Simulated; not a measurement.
System: SiS2 (Ibam, No. 72). Method: PBE (plane waves, PAW).

Numerical settings: plane-wave cutoff 500 eV, 10×10×10 k mesh, Fermi–Dirac smearing 0.05 eV, scalar-relativistic PAW data made under PBE.

Cell (relaxed at this level):

S2Si has the orthorhombic space group Ibam (No. 72), Pearson symbol oI12. Conventional cell: a = 6.359 Å, b = 10.988 Å, c = 5.592 Å, α = β = γ = 90.00°. Si on 4a sees 4 S at 2.149 Å (tetrahedral). S on 8j has 2 Si at 2.149 Å (bent). (Neighbours: up to the widest gap in distance over summed covalent radii, below 1.35, at either atom.)
(The calculation used a cell of 6 atoms; values per cell refer to that cell.)

Problem. What does this level give for the band gap?

Solution. 
band gap: 3.09 eV (on the SCF k mesh)

Note: the volume lies 33 % above that of the published cell; the cell has widely spaced layers and the level no dispersion term, so their spacing and the moduli can rest on weak binding.

Computed values are for the static lattice.

It cost about 6 core-minutes (a rough figure) of CPU time.
